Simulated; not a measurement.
Start of a relaxation of rutile SnO2 (0 0 1) on zinc-blende CdTe (0 0 1) (film strained to the substrate, started from cuts of the bulks and a machine-learned relaxation; slabs Cd4Te4 and Sn8O16, which can lie off the formulas), prepared with a machine-learned potential:

```xyz
32
Lattice="4.6810 0.0000 0.0240 0.0000 4.6810 -0.1175 -1.0287 -2.2829 27.4383" Properties=species:S:1:pos:R:3 pbc="T T T"
Cd    -0.1408    -0.2153     6.0971
Cd     2.1214     1.7195     2.7141
Cd    -0.7284     0.5841    12.7377
Cd     1.9657     2.4468     9.3964
Te    -0.2600     2.0821     4.4474
Te     1.5793    -0.6634     1.3237
Te    -0.4430     2.8798    11.1277
Te     2.1614     0.0609     7.8368
Sn     3.7842     0.8724    16.2949
Sn     1.4786    -1.5336    14.8309
O      0.5123    -0.5768    16.3935
O      2.8304    -0.0299    14.6463
O      0.0221     1.7371    14.5938
O      2.3747     2.3302    16.3632
Sn     3.7565     0.9580    19.6569
Sn     1.4174    -1.4114    18.1145
O      0.4869    -0.5022    19.7289
O      2.8482     0.0286    18.0062
O      0.0176     1.7963    17.9500
O      2.3400     2.4147    19.6564
Sn     3.7412     1.0259    22.9671
Sn     1.4113    -1.3501    21.4533
O      0.4789    -0.4284    23.0665
O      2.8179     0.1106    21.3299
O     -0.0050     1.8765    21.2759
O      2.3357     2.4999    23.0022
Sn     3.7423     1.1246    26.1824
Sn     1.4018    -1.2637    24.8532
O      0.4006    -0.2968    26.4185
O      2.7870     0.1893    24.6301
O      0.0132     1.9634    24.5548
O      2.3953     2.5526    26.3591
```

These are PBE (plane waves to 420 eV, PAW) values and carry that method's errors. No spin–orbit coupling; the runs are not spin-polarised. Its k-point mesh 5×5×1, Fermi–Dirac width 0.05 eV.

Held fixed: cell quantities a, b, gamma; free forces relaxed under 0.04 eV/Å.

Q: What does it relax into, and how much energy is released?

A: The energy falls by 0.386 eV, and the end has space group P1.

```xyz
32
Lattice="4.6811 -0.0001 0.0207 0.0004 4.6783 -0.1983 -1.0485 -2.7527 27.5335" Properties=species:S:1:pos:R:3 pbc="T T T"
Cd    -0.7178    -0.0784     6.1322
Cd     1.5638     2.2190     2.7131
Cd    -0.7784     0.2244    12.7880
Cd     1.5819     2.4219     9.3465
Te    -0.7587     2.1967     4.4289
Te     1.7594    -0.2105     1.2513
Te    -0.7678     2.4935    11.0629
Te     1.6091     0.0131     7.8446
Sn     3.8714     0.3842    16.3547
Sn     1.5405    -2.0204    14.9398
O      0.5885    -1.0756    16.4707
O      2.9183    -0.5477    14.6566
O      0.1539     1.1763    14.5744
O      2.4747     1.8534    16.3583
Sn     3.8592     0.5318    19.6994
Sn     1.5229    -1.8762    18.2083
O      0.5972    -0.9181    19.7741
O      2.9415    -0.4237    18.0529
O      0.1082     1.3379    17.9647
O      2.4347     1.9791    19.6594
Sn     3.8351     0.6634    22.9920
Sn     1.5076    -1.7370    21.5183
O      0.6043    -0.7557    23.0938
O      2.9339    -0.2949    21.3708
O      0.0830     1.4952    21.2868
O      2.4270     2.1311    22.9860
Sn     3.9097     0.8644    26.2136
Sn     1.5064    -1.5689    24.8932
O      0.4983    -0.6442    26.4386
O      2.9279    -0.1487    24.6892
O      0.0965     1.6614    24.5454
O      2.4223     2.1872    26.3727
```
